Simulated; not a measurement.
Start of a relaxation of (Si,Sn) alloy cell Sn5Si3 (diamond start), prepared with a machine-learned potential:

```xyz
32
Lattice="-6.2374 6.3514 6.4156 6.1312 -6.0670 6.0244 6.1805 6.0099 -6.1311" Properties=species:S:1:pos:R:3 pbc="T T T"
Sn     6.2567     3.3849    -3.1153
Si     6.2150     0.4048     0.2135
Si     5.9341    -3.1559     3.2990
Sn     2.8140     5.1931    -3.3347
Sn    -0.3077     0.3629     0.2046
Si     2.7254     2.9791     0.1862
Si     3.3104     0.2439     2.8986
Si     5.9767     3.2728     2.9134
Si     3.3034    -2.8627     5.9903
Sn     0.4344     6.3430    -0.5417
Sn     0.5037     2.7436     3.4772
Si     3.0375     6.2748     3.6772
Sn    -0.5202     0.0317     6.1668
Sn     3.4082     2.6505     6.0834
Sn    -2.8149     6.1044     3.1261
Sn    -3.0214     3.4376     6.4243
Sn     1.9541    -0.9915     4.7636
Sn     7.8139     1.9955     1.5307
Si     1.4016     4.0758    -1.4382
Sn    -2.1944     1.5977     4.2263
Si     1.6969     1.3692     1.5780
Sn     3.9640     4.6079     1.8526
Si     4.7986     1.6315     4.1126
Sn    -5.0579     4.8396     4.7285
Sn    -1.0502     4.4617     1.4553
Sn     1.4882     7.5763     2.0222
Sn     1.3627     5.0331     5.2637
Si     4.3299    -4.4055     4.5143
Sn     1.0842     1.7545     8.0155
Si     4.6373     4.2826    -4.9412
Sn     4.4941     1.6983    -1.2567
Sn     4.9302    -1.3600     1.6722
```

All values below come from PBE (plane waves to 420 eV, PAW). No spin–orbit coupling. Its k-point mesh 3×3×3, Fermi–Dirac width 0.01 eV.

Held fixed: nothing of the cell; free forces relaxed under 0.03 eV/Å.

What does it relax into, and how much energy is released?

The energy falls by 3.833 eV, and the end has space group P1.

```xyz
32
Lattice="-6.2079 6.2135 6.2092 6.1933 -6.1917 6.1730 6.1992 6.1830 -6.1877" Properties=species:S:1:pos:R:3 pbc="T T T"
Sn     6.1642     3.1870    -3.1070
Si     6.1832     0.0580     0.0367
Si     6.1379    -3.0790     3.3477
Sn     2.9685     5.8884    -3.1280
Sn    -0.0810     0.1626     0.0899
Si     2.8840     3.0626     0.0827
Si     3.1889     0.2475     3.0216
Si     6.0349     2.9681     3.0716
Si     3.1467    -3.2068     5.9904
Sn     0.0225     6.1642    -0.2562
Sn     0.1891     3.0694     3.0029
Si     3.2342     6.3490     3.2519
Sn     0.0102    -0.0506     6.2901
Sn     3.2824     3.1110     6.1309
Sn    -3.1449     6.1179     3.1116
Sn    -3.0433     3.1614     6.2428
Sn     1.7934    -1.4270     4.5779
Sn     7.6901     1.6086     1.4512
Si     1.4984     4.3591    -1.4797
Sn    -1.5601     1.4646     4.5521
Si     1.7256     1.5453     1.5351
Sn     4.4515     4.5589     1.6817
Si     4.6637     1.5542     4.4103
Sn    -4.9073     4.5417     4.6277
Sn    -1.5907     4.5127     1.3495
Sn     1.6091     7.6374     1.6335
Sn     1.6017     4.8946     4.6999
Si     4.6037    -4.5379     4.6042
Sn     1.4495     1.7498     7.8845
Si     4.6778     4.6540    -4.6762
Sn     4.5587     1.5823    -1.3561
Sn     4.7898    -1.4094     1.7177
```
